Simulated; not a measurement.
The parent structure is CaTiO3 in the cubic perovskite structure (space group Pm-3m, No. 221; a model cell).

```
CELL_PARAMETERS angstrom
      3.88239     0.00000     0.00000
      0.00000     3.88239     0.00000
      0.00000     0.00000     3.88239
ATOMIC_POSITIONS crystal
  Ca 0.00000 0.00000 0.00000
  Ti 0.50000 0.50000 0.50000
  O  0.00000 0.50000 0.50000
  O  0.50000 0.50000 0.00000
  O  0.50000 0.00000 0.50000
```

Level of theory: Kohn–Sham DFT with the PBE functional, run with PAW and 420 eV plane waves, spin-orbit coupling left out, earlier PAW set.

For the base:

| Quantity | Result |
|---|---|
| Volume per atom | 11.70 Å³ |
| Band gap | 1.90 eV |
| Smallest direct gap | 2.34 eV |

Modification: every Ca is replaced by Sr; the structure is relaxed again.

Problem. Estimate the effect on the volume per atom, band gap and smallest direct gap.

Solution. The volume per atom increases by 0.50 Å³ (11.70 Å³ → 12.20 Å³); the band gap falls by 0.05 eV (1.90 eV → 1.85 eV); the smallest direct gap drops by 0.146 eV to 2.20 eV.

Whether these cells are dynamically stable was not tested. All final runs are without spin polarisation. Many cubic perovskites are stable only at high temperature; tilts and polar distortions were not tested.
